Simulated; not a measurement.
# Response to strain in ZnGeP2

Base system: ZnGeP2 in the chalcopyrite structure (space group I-42d, No. 122; a = 5.374 Å, c = 10.625 Å). Axes: x, y, z lie along a, b, c of the conventional cell.

Strains are applied to the cell and any free atomic positions relax; under biaxial strain the out-of-plane vector relaxes too.

Level of theory: LDA, PAW, 420 eV (without spin-orbit coupling).

Notes on the quantities. energy relative to the base: free energy F; pressure: mean of the normal stresses, compression positive.

```json
[
 {"case": "base", "energy relative to the base": "0 meV/atom", "pressure": "-0.01 GPa", "gap character": "indirect, Γ → M–S (33 % along)", "volume per atom": "19.18 Å³"},
 {"case": "biaxial strain +0.75 %, plane normal [001], relaxed out of plane", "energy relative to the base": "+0.9 meV/atom", "pressure": "-0.69 GPa", "gap character": "indirect, Γ → k = (0, 0.111, 0.444) in the run's primitive reciprocal basis", "volume per atom": "19.33 Å³"},
 {"case": "biaxial strain +1.50 %, plane normal [001], relaxed out of plane", "energy relative to the base": "+3.7 meV/atom", "pressure": "-1.35 GPa", "gap character": "indirect, Γ → Γ–M (25 % along)", "volume per atom": "19.48 Å³"},
 {"case": "biaxial strain +2.25 %, plane normal [001], relaxed out of plane", "energy relative to the base": "+8.2 meV/atom", "pressure": "-1.98 GPa", "gap character": "indirect, Γ → Γ–M (40 % along)", "volume per atom": "19.63 Å³"},
 {"case": "biaxial strain +3.00 %, plane normal [001], relaxed out of plane", "energy relative to the base": "+14 meV/atom", "pressure": "-2.55 GPa", "gap character": "indirect, Γ → Γ–M (40 % along)", "volume per atom": "19.77 Å³"}
]
```

Whether these cells are dynamically stable was not tested.
